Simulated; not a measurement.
# Effect of uniaxial stress, 0.5 GPa tension along z on PtS2

The parent structure is PtS₂ in the CdI2 type structure (space group P-3m1, No. 164; a = 3.5595 Å, c = 4.3846 Å; layered). Axes: x lies along a and z along c of the hexagonal cell.

Modification: uniaxial stress, 0.5 GPa tension along z, with the cell and atoms free to relax against it.

The values are results of PBEsol-D3(BJ), PAW, 420 eV (no spin-orbit coupling), not measurements. k-mesh 15×15×11 (Γ-centred); smearing 0.05 eV (Fermi–Dirac).

The volume per atom grows by 0.087 Å³ (16.04 Å³ → 16.12 Å³) and the space group is still P-3m1 (No. 164). The shortest interatomic distance is still 2.374 Å and the energy is nearly the same. The band gap stays zero and the strain response (xx, yy, zz) is (−0.10, −0.10, +0.75) % (rough).

Without a gap, meshes like the base's 15×15×11 leave anisotropic stresses uncertain by several tenths of a GPa, and small strain energies with them. Beyond what the load breaks, stability against distortions was not tested. The final runs are not spin-polarised. At this level the layers relax far too close together: c is much shorter than in real PtS2, which is a semiconductor. The zero gap and the strain response belong to this collapsed cell, not to the real material.
